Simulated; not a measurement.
## V_Ru+Al_Ru in hcp Ru

Computed with PBE, PAW (plane waves to 420 eV). Cell and caveats: 48-site cell; 4×4×4 shifted k-points; start: the Ru site; Ru 2.72 Å away; energies good to tenths of an eV; the relaxation kept the symmetry of the starting site; relaxed from one start, so a lower configuration may exist; flagged in the runs: a host that isn't quite at rest in this cell.

Neighbours after relaxation, in Å: of the emptied site: Ru 2.63, Ru 2.63, Ru 2.64, Ru 2.64, Ru 2.67, Ru 2.67, Al 2.68, Ru 2.70 (the shell may go on); of the Al atom: Ru 2.67, Ru 2.67, Ru 2.68, Ru 2.68, Ru 2.70, Ru 2.70, Ru 2.72, Ru 2.74 (the shell may go on).

Formation energies E_f are those of the neutral cell. Chemical conditions: impurity bounded by its compound with the host (Δμ(Ru) = 0.00 eV, Δμ(Al) = -1.28 eV, bounded by AlRu (Pm-3m); only phases computed here count, gases as isolated molecules at 0 K). Reference phases: Al: fcc Al, Ru: hcp Ru.

| charge | moment (μB) | largest move off a lattice site (Å) | E_f, impurity bounded by its compound with the host (eV) |
|---|---|---|---|
| 0 | not spin-polarised | 0.05 | 3.18 |

Flagged in the runs: a host that isn't quite at rest in this cell.

All states together cost very roughly 40 core-minutes.
